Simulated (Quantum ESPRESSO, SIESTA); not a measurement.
A Quantum ESPRESSO input for a self-consistent single point of BiIO (P4/nmm, 6 atoms in the cell) (DFT, PBEsol, plane waves, PseudoDojo standard norm-conserving (PBESOL) pseudopotentials):

```fortran
&CONTROL
  calculation = 'scf',
  prefix = 'pwscf',
  outdir = './tmp/',
  pseudo_dir = './',
  tprnfor = .true.,
  tstress = .true.,
/
&SYSTEM
  ibrav = 0,
  celldm(1) = 7.5519673139,
  nat = 6,
  ntyp = 3,
  ecutwfc = 85,
  occupations = 'fixed',
  nbnd = 34,
/
&ELECTRONS
  conv_thr = 1.0d-10,
  mixing_beta = 0.3,
/
ATOMIC_SPECIES
Bi   208.9804  Bi.upf
I    126.9045  I.upf
O     15.9990  O.upf
ATOMIC_POSITIONS {crystal}
Bi    0.0000000000    0.5000000000    0.8732900000
Bi    0.5000000000    0.0000000000    0.1267100000
I     0.5000000000    0.0000000000    0.6804900000
I     0.0000000000    0.5000000000    0.3195100000
O     0.0000000000    0.0000000000    0.0000000000
O     0.5000000000    0.5000000000    0.0000000000
K_POINTS {automatic}
5 5 3  0 0 0
CELL_PARAMETERS {alat}
   1.0000000000     0.0000000000     0.0000000000
   0.0000000000     1.0000000000     0.0000000000
   0.0000000000     0.0000000000     2.3986808894
```

Question: Give the SIESTA input for the same structure, mesh, smearing and functional.

Answer: One input that does it (others would too):

```
# files in the folder: Bi.psml I.psml O.psml (PseudoDojo PBEsol standard)
SystemName  BiIO
SystemLabel siesta

NumberOfAtoms                6
NumberOfSpecies              3
%block ChemicalSpeciesLabel
  1 83 Bi
  2 53 I
  3 8 O
%endblock ChemicalSpeciesLabel
LatticeConstant              3.996329 Ang
%block LatticeVectors
     1.000000000    0.000000000    0.000000000
     0.000000000    1.000000000    0.000000000
     0.000000000    0.000000000    2.398680889
%endblock LatticeVectors
AtomicCoordinatesFormat      Ang
%block AtomicCoordinatesAndAtomicSpecies
     0.000000000    1.998164500    8.371286330  1
     1.998164500    0.000000000    1.214631670  1
     1.998164500    0.000000000    6.523121340  2
     0.000000000    1.998164500    3.062796660  2
     0.000000000    0.000000000    0.000000000  3
     1.998164500    1.998164500    0.000000000  3
%endblock AtomicCoordinatesAndAtomicSpecies

XC.functional                GGA
XC.authors                   PBEsol
PAO.BasisSize                DZP
PAO.EnergyShift              0.005 Ry
MeshCutoff                   350 Ry
%block kgrid.MonkhorstPack
    5   0   0  0.0
    0   5   0  0.0
    0   0   3  0.0
%endblock kgrid.MonkhorstPack
OccupationFunction           FD
ElectronicTemperature        10 K

MaxSCFIterations             150
SCF.Mixer.Method             Pulay
SCF.Mixer.Weight             0.25
SCF.Mixer.History            6
SCF.DM.Tolerance             1.0E-05
Diag.ParallelOverK           true
WriteForces                  true
Charge.Mulliken              end
```

Basis, cutoffs, solver keys and any potentials are the target program's own. This input uses DFT, GGA PBEsol, numerical atomic orbitals DZP, PseudoDojo PBEsol standard norm-conserving potentials (rewritten from UPF to PSML).

The starting cell comes from a database of computed structures (which also holds hypothetical and non-ambient phases and stackings), without a prior relaxation at this level. Its lattice was rescaled by a random factor within 2.5 % of one. For this run, on top of that: lattice scaled by 0.98.
